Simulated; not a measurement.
A periodic cell of GaAs (zinc blende) whose third vector is tilted, so that it holds one planar fault; atoms relaxed along the normal.

```xyz
12
Lattice="4.0626 0.0000 0.0000 0.0000 4.0626 0.0000 0.3385 0.0000 17.2360" Properties=species:S:1:pos:R:3 pbc="T T T"
Ga     0.0000     0.0000    16.5275
As     0.0000     2.0313     0.7062
Ga     2.0313     2.0313     2.1536
As     2.0313     0.0000     3.5899
Ga     0.0000     0.0000     5.0269
As     0.0000     2.0313     6.4632
Ga     2.0313     2.0313     7.9001
As     2.0313     0.0000     9.3363
Ga     0.0000     0.0000    10.7731
As     0.0000     2.0313    12.2095
Ga     2.0313     2.0313    13.6464
As     2.0313     0.0000    15.0833
```

k-points: Γ-centred 7×7×2 mesh; occupations: Fermi-Dirac, 0.050 eV; spin polarisation not allowed. Scalar-relativistic, no spin-orbit coupling.

Task: By how much is the crystal slipped, and what fault energy does PBE run with an electronic-structure code give against the unslipped cell?

Result: On the {100} plane the upper crystal moved by 1/12 of 1/2<110>, a shift of (0.34, 0.00) Å; the fault energy is 79 mJ/m² at the held height of the stack.
